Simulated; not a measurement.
MgO under load (space group I4/mmm), PBE, rigid bands. Condition of this run: biaxial stress in (001) of 6 GPa (compression positive) (the target of the relaxation). Band gap 4.91 eV, N_c = 5.42e18 cm⁻³ and N_v = 1.04e20 cm⁻³ at 300 K, conductivity masses along y (a = (0.00, 2.07, 2.13) Å; b = (2.07, 0.00, 2.13) Å; c = (2.07, 2.07, 0.00) Å) of 0.373 mₑ (electrons) and 2.27 mₑ (holes). Take k_BT = 0.02585 eV.

### Question
Find the intrinsic carrier density and the intrinsic Fermi level.

### Answer
n_i = √(N_c N_v) exp(−E_g/2k_BT) = 2.37e19 × exp(−94.96) = 1.4e-22 cm⁻³. The level lies (k_BT/2) ln(N_v/N_c) = 38 meV from mid-gap (positive towards the conduction band). Each 0.1 eV added to the gap lowers n_i by a factor of 6.9.

### Question
A film of it is 2 nm thick, with its normal along the direction named. Estimate the confinement energies in an infinite well.

### Answer
ħ²π²/(2m t²) = 0.376 eV·nm²/(m/mₑ × t²) gives 252 meV for electrons and 41.4 meV for holes, so the gap would widen to about 5.20 eV. Finite barriers and nonparabolic bands lower this, and with several valleys or bands the heaviest mass along the normal sets the lowest level, not this average.

### Question
What thermal injection velocity √(2k_BT/πm) limits a ballistic channel along the direction named?

### Answer
8.81e6 cm/s for electrons and 3.57e6 cm/s for holes, a ratio of √(m_h/m_e) = 2.47, for dilute carriers.

Rigid bands with the computed gap, which PBE puts far too low for MgO, so the real intrinsic density is many orders of magnitude lower; masses take one relaxation time for all states. Spin-orbit coupling is left out. Geometry: cell and atoms relaxed with PBEsol.
